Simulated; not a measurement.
Start of a relaxation of V 2H (hh) (in a parent form that need not be the stable one):

```yaml
crystal:
  lattice:
    - [2.70115, 0.00000, 0.00000]
    - [-1.35057, 2.33926, 0.00000]
    - [0.00000, 0.00000, 4.41096]
  atoms:
    - { symbol: V, position: [0.00000, 0.00000, 0.00000] }
    - { symbol: V, position: [0.33333, 0.66667, 0.50000] }
```

These are PBE (plane waves to 420 eV, PAW) values and carry that method's errors. Spin–orbit coupling is left out; the runs are not spin-polarised. Its k-point mesh 21×21×11, Fermi–Dirac width 0.05 eV.

Held fixed: nothing of the cell; free forces relaxed under 0.01 eV/Å.

Task: What does it relax into, and how much energy is released?

Result: The energy falls by 0.067 eV, and the end has space group P6_3/mmc, which the start had and the run cannot lower.

```yaml
crystal:
  lattice:
    - [2.61082, 0.00000, 0.00000]
    - [-1.30541, 2.26104, 0.00000]
    - [0.00000, 0.00000, 4.68823]
  atoms:
    - { symbol: V, position: [0.00000, 0.00000, 0.00000] }
    - { symbol: V, position: [0.33333, 0.66667, 0.50000] }
```
